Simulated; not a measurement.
La on the 1x1 (100) surface of rock-salt TiC (cut with top plane C + Ti), one in a 3x3 cell, started at the site 'top C'

Host crystal: rock-salt TiC, a metal or without a clear band gap (PBE).

Level of theory: PBE (plane waves to 420 eV, PAW).

Model: 73-atom slab, 6.6 Å thick at the start under the adsorbate (thin: gaps and levels are the slab's own), 4x4x1 mesh, Fermi-Dirac 0.1 eV, dipole correction, 36 atoms held, the rest relaxed; held to the start's symmetry, so lower structures may exist; no spin, no spin-orbit, no U, no dispersion correction. At the end it is bonded to C + 4 Ti. In PBE this state lies 0.32 eV over the lowest of the starts that converged ('hollow C-C-Ti-Ti').

The adsorption energy against an atom of fcc La is 0.37 eV and the work function of the top face is 2.30 eV. The change of the work function is -2.16 eV and the change of the step from the bottom to the top vacuum level, against the clean slab is -2.15 eV. The energy released by relaxation comes out as 1.59 eV, the height of the binding atom over the mean of the host atoms within 0.3 Å of the top one comes out as 2.295 Å and the nearest host atoms of the binding atom is C at 2.17 Å, Ti at 3.27 Å, Ti at 3.27 Å. The largest move of a host atom is 0.08 Å and the cost is about 50 core-minutes (a rough figure).

A negative adsorption energy means that the adsorbate is more stable on the surface than in its reference.
